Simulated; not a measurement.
**AlN, carrier doping**

Take AlN in the rock salt structure (space group Fm-3m, No. 225; a model cell, its experimental status unchecked) as the base.

```xyz
2
Lattice="0.0000 2.0353 2.0353 2.0353 0.0000 2.0353 2.0353 2.0353 0.0000" Properties=species:S:1:pos:R:3 pbc="T T T"
Al     0.0000     0.0000     0.0000
N      2.0353     2.0353     2.0353
```

Carriers are added at fixed cell with a uniform background; the Fermi–Dirac width is that of 300 K.

All numbers come from Kohn–Sham DFT with the PBE functional, run with PAW and 420 eV plane waves, without spin-orbit coupling.

Notes on the quantities. Fermi level from band edge: Fermi level relative to the doped band's edge (positive inside the band; to 0.05 eV).

```
change                    Fermi level from band edge  gap between the host's bands
------------------------  --------------------------  ----------------------------
undoped                                            –                       4.44 eV
electrons 5.0×10^20 cm⁻³                           ?                       4.44 eV
electrons 7.0×10^20 cm⁻³                    +0.30 eV                       4.44 eV
electrons 1.0×10^21 cm⁻³                    +0.40 eV                       4.44 eV
electrons 1.0×10^22 cm⁻³                    +1.25 eV                       4.44 eV
holes 5.0×10^20 cm⁻³                        +0.05 eV                       4.45 eV
holes 7.0×10^20 cm⁻³                        +0.10 eV                       4.45 eV
holes 1.0×10^21 cm⁻³                        +0.10 eV                       4.46 eV
holes 1.0×10^22 cm⁻³                        +0.50 eV                       4.71 eV
```

**Question.** Complete the table.

**Answer.** 
- electrons 5.0×10^20 cm⁻³, Fermi level from band edge: +0.25 eV

Charged cell with a jellium background: band edges are those of the host's band count, energies are not comparable with the neutral cell, and many-body gap narrowing is missing. Whether these cells are dynamically stable was not tested. The base started in P3_121 and relaxed to Fm-3m at this level. This is not the structure that AlN has at room temperature and ambient pressure.
